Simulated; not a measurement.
Take TiB₂ (space group P6/mmm, No. 191; relaxed with 0.1 eV smearing) as the base.

```yaml
crystal:
  lattice:
    - [3.03238, 0.00000, 0.00000]
    - [-1.51619, 2.62612, 0.00000]
    - [0.00000, 0.00000, 3.22383]
  atoms:
    - { symbol: Ti, position: [0.00000, 0.00000, 0.00000] }
    - { symbol: B, position: [0.66667, 0.33333, 0.50000] }
    - { symbol: B, position: [0.33333, 0.66667, 0.50000] }
```

Cartesian axes are those of the cell as printed.

All numbers come from PBE/PAW, scalar-relativistic without spin-orbit coupling.

One thing is altered: uniaxial strain ε_xx = +1.00 %, all other strain components held at zero, atoms relaxed at fixed cell.

Q: Predict the stress tensor and what it implies for the stiffness.

A: Stress of the strained cell less that of the base (GPa, compression positive):
```
   -6.3     0.0     0.0
    0.0    -0.6     0.0
    0.0     0.0    -1.0
```

Then −Δσ_ii/ε with ε = 0.0100 gives relaxed-ion elastic constants: C11 ≈ 633 GPa, C12 ≈ 63 GPa and C13 ≈ 98 GPa.

Stability against distortions was not tested. The final runs are not spin-polarised.
